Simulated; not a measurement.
Time series of an NVE run of TiC (rock salt; ideal stoichiometry), cell Ti32C32, started from the crystal [in the run: it stayed crystalline; density 4.52 g/cm³, volume +8 % from the start crystal's]. Level of theory: PBE (plane waves, PAW). Free energies are counted from the first row's. On the run's last frame a denser k-mesh moved the forces by 0.090 eV/Å rms, the static pressure by -0.19 GPa and the free energy by -6 meV/atom, which is about how far such values are converged.

| t (fs) | F − F0 (eV) | E_kin (eV) | P (GPa) |
|---|---|---|---|
| 0.0 | 0.000 | 22.994 | -1.58 |
| 60.0 | 1.390 | 21.606 | -0.04 |
| 120.0 | 1.272 | 21.723 | -1.48 |
| 180.0 | 0.956 | 22.040 | -2.15 |
| 240.0 | 5.581 | 17.422 | 1.48 |
| 300.0 | 5.823 | 17.183 | 0.95 |
| 360.0 | -0.289 | 23.283 | -0.65 |
| 420.0 | 4.119 | 18.879 | -1.36 |
| 480.0 | 3.609 | 19.386 | -0.42 |
| 540.0 | 3.316 | 19.683 | 0.46 |
| 600.0 | 5.038 | 17.961 | -0.80 |
| 660.0 | 2.819 | 20.176 | 0.15 |
| 720.0 | 2.808 | 20.187 | 0.12 |
| 780.0 | 5.421 | 17.581 | 0.58 |
| 840.0 | 3.952 | 19.051 | -0.60 |
| 900.0 | 4.366 | 18.630 | -0.38 |
| 960.0 | 1.751 | 21.246 | -1.59 |
| 1020.0 | 1.928 | 21.068 | -0.15 |
| 1080.0 | 4.403 | 18.599 | 0.51 |
| 1140.0 | 2.777 | 20.222 | -0.86 |
| 1200.0 | 1.872 | 21.126 | -1.03 |
| 1260.0 | 2.712 | 20.284 | 0.59 |
| 1320.0 | 3.176 | 19.827 | -1.22 |
| 1380.0 | 2.270 | 20.728 | -0.51 |
| 1440.0 | 4.301 | 18.697 | -1.10 |
| 1500.0 | 2.087 | 20.912 | -1.32 |
| 1560.0 | 5.125 | 17.877 | 0.42 |
| 1620.0 | 3.261 | 19.737 | -1.50 |
| 1680.0 | 1.808 | 21.189 | -0.88 |
| 1740.0 | 2.942 | 20.052 | -0.64 |
| 1800.0 | 2.197 | 20.797 | -1.38 |
| 1860.0 | 1.250 | 21.745 | -0.74 |
| 1920.0 | 2.017 | 20.979 | -1.30 |
| 1980.0 | 0.877 | 22.115 | -0.80 |
| 2040.0 | 1.100 | 21.893 | -1.24 |
| 2100.0 | 4.844 | 18.156 | -2.13 |
| 2160.0 | 3.898 | 19.100 | 0.07 |
| 2220.0 | 0.418 | 22.574 | -1.07 |
| 2280.0 | 2.061 | 20.932 | -0.92 |
| 2340.0 | 2.101 | 20.895 | -0.85 |
| 2400.0 | 0.638 | 22.360 | -0.84 |
| 2460.0 | 2.076 | 20.918 | -1.56 |
| 2520.0 | 0.318 | 22.678 | -0.72 |
| 2580.0 | 5.267 | 17.733 | 0.45 |
| 2640.0 | 4.285 | 18.710 | 0.44 |
| 2700.0 | 2.364 | 20.634 | -1.73 |
| 2760.0 | 1.618 | 21.375 | -0.77 |
| 2820.0 | 2.575 | 20.421 | -0.82 |
| 2880.0 | 1.755 | 21.240 | -0.61 |
| 2940.0 | 4.951 | 18.046 | -0.12 |
| 3000.0 | 1.053 | 21.941 | -1.86 |
| 3060.0 | 1.491 | 21.504 | -1.10 |

**Question.** Estimate the mean temperature and pressure of the run and judge its energy conservation.

**Answer.** With 3N − 3 = 189 degrees of freedom, T = 2⟨E_kin⟩/((3N − 3)k_B) = 2512 ± 3 K over all steps; mean pressure -0.79 ± 0.04 GPa; F + E_kin drifts by -0.01 meV/atom per ps, negligible against the kinetic energy, which is about 20 eV for the cell.
